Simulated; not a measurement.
A structure of hcp Ru (1 0 0) on Si0.5Ge0.5, ordered in pairs of (001) planes (0 0 1), Sb on 1 of 3 substrate sites at each interface (film strained to the substrate, started from cuts of the bulks and a machine-learned relaxation; slabs Sb2Ge16Si12 and Ru32, which can lie off the formulas) off equilibrium:

```
CELL_PARAMETERS angstrom
      5.60108     0.00000     0.06760
      2.81209     8.40161    -0.00396
      2.91839     1.97423    23.03255
ATOMIC_POSITIONS crystal
  Sb 0.20065 0.98189 0.01279
  Ge 0.51066 0.42922 0.99991
  Ge 0.78296 0.86171 0.00140
  Ge 0.54145 0.13628 0.07545
  Ge 0.98070 0.43146 0.06877
  Ge 0.39096 0.70088 0.08785
  Ge 0.89381 0.89700 0.25644
  Ge 0.21689 0.22276 0.25393
  Ge 0.55337 0.56255 0.25572
  Ge 0.52679 0.05099 0.32004
  Ge 0.86019 0.38414 0.32013
  Ge 0.19294 0.71314 0.32218
  Ge 0.79115 0.83880 0.50635
  Ge 0.15499 0.14526 0.49685
  Ge 0.36221 0.54500 0.49877
  Sb 0.59438 0.22721 0.55974
  Ge 0.00598 0.35675 0.58453
  Ge 0.30914 0.78717 0.57582
  Si 0.44337 0.91597 0.13724
  Si 0.76144 0.25773 0.13161
  Si 0.09983 0.57345 0.13863
  Si 0.07207 0.07391 0.18963
  Si 0.41706 0.40304 0.19483
  Si 0.75497 0.74539 0.19480
  Si 0.33361 0.87052 0.38215
  Si 0.65942 0.20823 0.38229
  Si 0.97857 0.53834 0.38430
  Si 0.96650 0.01878 0.43812
  Si 0.29167 0.35798 0.43880
  Si 0.62490 0.69619 0.44346
  Ru 0.79795 0.22010 0.66458
  Ru 0.29266 0.26278 0.66653
  Ru 0.05183 0.72663 0.67781
  Ru 0.56306 0.75183 0.65797
  Ru 0.54431 0.50416 0.59511
  Ru 0.00098 0.62822 0.57520
  Ru 0.85480 0.95098 0.59467
  Ru 0.29588 0.05403 0.59165
  Ru 0.47836 0.22042 0.77394
  Ru 0.99047 0.21316 0.76670
  Ru 0.72132 0.71922 0.76972
  Ru 0.23451 0.71734 0.77660
  Ru 0.42108 0.48613 0.70664
  Ru 0.88723 0.48431 0.69544
  Ru 0.61803 0.98594 0.70366
  Ru 0.14790 0.97469 0.70208
  Ru 0.16235 0.19599 0.87436
  Ru 0.70379 0.19167 0.87137
  Ru 0.44416 0.69085 0.87653
  Ru 0.90671 0.70184 0.87492
  Ru 0.08773 0.46403 0.80060
  Ru 0.62512 0.45652 0.80480
  Ru 0.33914 0.96099 0.80739
  Ru 0.84001 0.95896 0.80311
  Ru 0.76899 0.15639 0.97963
  Ru 0.23026 0.26261 0.99269
  Ru 0.06883 0.60171 0.98235
  Ru 0.52308 0.69876 0.98478
  Ru 0.82097 0.43842 0.91497
  Ru 0.31470 0.43499 0.89440
  Ru 0.06322 0.91312 0.91236
  Ru 0.53093 0.96593 0.91258
```

The numbers are results of PBE (plane waves to 420 eV, PAW), not measurements. No spin–orbit coupling; the runs are not spin-polarised. Its k-point mesh 5×3×1, Fermi–Dirac width 0.05 eV.

Problem. What forces act on the atoms (eV/Å, in the order given), and what is the pressure?

Solution. 
```csv
atom,Fx,Fy,Fz
Sb1,-0.195,-0.223,0.287
Ge2,-0.155,-0.167,-0.256
Ge3,0.029,0.498,0.200
Ge4,-0.455,-0.049,0.221
Ge5,-0.434,-0.216,0.561
Ge6,-0.104,0.376,0.256
Ge7,-0.134,-0.122,0.071
Ge8,0.082,0.097,0.105
Ge9,-0.101,0.018,-0.097
Ge10,-0.124,-0.001,-0.008
Ge11,-0.117,-0.141,-0.121
Ge12,0.028,0.053,0.030
Ge13,-0.256,-0.086,-0.432
Ge14,-0.104,0.111,-0.410
Ge15,-0.264,-0.032,-0.253
Sb16,0.367,0.471,-0.510
Ge17,0.147,-0.150,-0.350
Ge18,-0.278,-0.169,0.031
Si19,0.053,-0.126,-0.063
Si20,-0.130,0.365,0.090
Si21,-0.079,0.048,0.122
Si22,0.152,0.109,0.369
Si23,0.009,0.053,0.398
Si24,-0.084,-0.065,0.371
Si25,-0.080,-0.065,-0.410
Si26,-0.092,-0.092,-0.297
Si27,0.253,0.096,-0.333
Si28,-0.063,0.047,-0.121
Si29,0.182,-0.094,0.082
Si30,-0.146,0.151,0.024
Ru31,-0.220,0.122,0.705
Ru32,0.335,-0.351,0.643
Ru33,-0.836,0.703,-1.100
Ru34,0.491,-0.062,0.835
Ru35,0.329,-0.244,0.362
Ru36,0.146,-0.082,0.869
Ru37,-0.249,-0.386,1.352
Ru38,0.038,-0.171,-0.533
Ru39,0.095,-0.176,-0.525
Ru40,0.046,0.242,0.456
Ru41,-0.005,0.055,0.250
Ru42,0.283,-0.104,-0.222
Ru43,-0.394,-0.187,0.344
Ru44,-0.197,0.096,0.647
Ru45,0.663,0.168,-0.163
Ru46,0.368,0.189,0.669
Ru47,0.177,-0.124,0.027
Ru48,0.448,0.224,-0.655
Ru49,0.443,0.109,-0.729
Ru50,0.485,-0.260,-0.183
Ru51,-0.256,-0.252,0.502
Ru52,-0.543,0.218,-0.482
Ru53,0.071,-0.386,-0.188
Ru54,-0.324,0.329,0.243
Ru55,0.290,-0.459,-0.137
Ru56,0.302,0.071,-0.564
Ru57,-0.326,-0.114,-1.038
Ru58,0.536,-0.400,0.093
Ru59,0.323,0.038,-0.665
Ru60,-0.649,0.357,1.218
Ru61,-0.066,0.725,-0.855
Ru62,0.289,-0.582,-0.733
```

Pressure: 0.50 GPa.
